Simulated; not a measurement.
Cost and accuracy: interaction energy of the frozen layers of TiS2 on TiS2 (TiS2 octahedral (1T); facing atoms over hollows or bridges), by k-point mesh

Single points on one relaxed geometry. Cost is the processor time of all runs that the value needs, as a ratio to the cheapest row; the runs were made on one class of machine, shared with other work, so the ratios are rough and given to one figure. Meshes are listed for each cell used.

All values below come from PBE+D3(BJ) (plane waves to 420 eV, PAW). Spin–orbit coupling is left out; the runs are not spin-polarised. A dipole correction is on.

Settings tried: 3×3×1; 4×4×1; 6×6×1; 9×9×1; 12×12×1; 18×18×1; 24×24×1. The reference row is 24×24×1, with -31.60 meV/Å².

Estimate the value and relative cost of each setting, and say which suffices for 0.50 meV/Å².


```
setting  relative cost  interaction energy of the frozen layers (meV/Å²)
-------  -------------  ------------------------------------------------
3×3×1                1                                            -31.97
4×4×1                1                                            -32.62
6×6×1                1                                            -31.87
9×9×1                2                                            -31.68
12×12×1              4                                            -31.60
18×18×1              5                                            -31.56
24×24×1              8                                            -31.60
```

Every row stays within 0.50 meV/Å² of the reference from 6×6×1 on (miss -0.27 meV/Å²), at a relative cost of 1 against 8.
